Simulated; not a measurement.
## A computed series for Be: response to strain

Take Be in the hcp (Mg type) structure (space group P6_3/mmc, No. 194; relaxed with 0.1 eV smearing) as the base.

```xyz
2
Lattice="2.2552 0.0000 0.0000 -1.1276 1.9530 0.0000 0.0000 0.0000 3.5580" Properties=species:S:1:pos:R:3 pbc="T T T"
Be     1.1276     0.6510     2.6685
Be     0.0000     1.3020     0.8895
```

Cartesian axes are those of the cell as printed.

Strains are applied to the cell and any free atomic positions relax; under biaxial strain the out-of-plane vector relaxes too.

Level of theory: PBEsol (plane waves to 420 eV, PAW, no spin-orbit coupling).

Candidates:
(a) biaxial strain −1.50 %, plane normal [001], relaxed out of plane
(b) biaxial strain +1.50 %, plane normal [001], relaxed out of plane
(c) biaxial strain −0.50 %, plane normal [001], relaxed out of plane
(d) biaxial strain −2.50 %, plane normal [001], relaxed out of plane
(e) biaxial strain +3.00 %, plane normal [001], relaxed out of plane

Notes on the quantities. in-plane stress: mean in-plane stress (compression positive).

Q: Order them by in-plane stress, highest first.

A: (d) biaxial strain −2.50 %, plane normal [001], relaxed out of plane (+9.8 GPa), (a) biaxial strain −1.50 %, plane normal [001], relaxed out of plane (+5.6 GPa), (c) biaxial strain −0.50 %, plane normal [001], relaxed out of plane (+1.8 GPa), (b) biaxial strain +1.50 %, plane normal [001], relaxed out of plane (-4.9 GPa), (e) biaxial strain +3.00 %, plane normal [001], relaxed out of plane (-9.0 GPa)

No phonon test of stability was made.

The program is a first-principles code.
